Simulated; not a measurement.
Base system: GaP in the zinc blende structure (space group F-43m, No. 216; a = 5.506 Å).

The other end (x = 1) is GaAs in the zinc blende structure (space group F-43m, No. 216): 23.71 Å³/atom, gap 0.16 eV.

Method: DFT with PBE, PAW potentials and a 420 eV plane-wave cutoff, no SOC, earlier PAW set.

Before the change:

```
Property            Value
---------------  --------
Band gap          1.58 eV
Volume per atom  20.87 Å³
```

It is then changed as follows: a fraction x = 0.75 of the P sites is given to As, ordered in a cell of 8 atoms (starting symmetry P-43m) and fully relaxed.

Starting cell:

```yaml
crystal:
  lattice:
    - [-5.68797, 0.00000, 0.00000]
    - [0.00000, -5.68797, 0.00000]
    - [0.00000, 0.00000, 5.68797]
  atoms:
    - { symbol: As, position: [0.25000, 0.25000, 0.75000] }
    - { symbol: P, position: [0.75000, 0.25000, 0.25000] }
    - { symbol: As, position: [0.25000, 0.75000, 0.25000] }
    - { symbol: As, position: [0.75000, 0.75000, 0.75000] }
    - { symbol: Ga, position: [0.00000, 0.00000, 0.00000] }
    - { symbol: Ga, position: [0.50000, 0.00000, 0.50000] }
    - { symbol: Ga, position: [0.00000, 0.50000, 0.50000] }
    - { symbol: Ga, position: [0.50000, 0.50000, 0.00000] }
```

Question: Estimate the effect on the band gap.

Answer: The band gap drops by 1.09 eV to 0.49 eV.

Question: How does this affect the volume per atom?

Answer: The volume per atom grows by 2.09 Å³, from 20.87 Å³ to 22.96 Å³.

These are small ordered cells, not random alloys; other orderings at the same x differ. Whether these cells are dynamically stable was not tested. A zero or small gap of GaAs can be the functional's error rather than a property of the material.
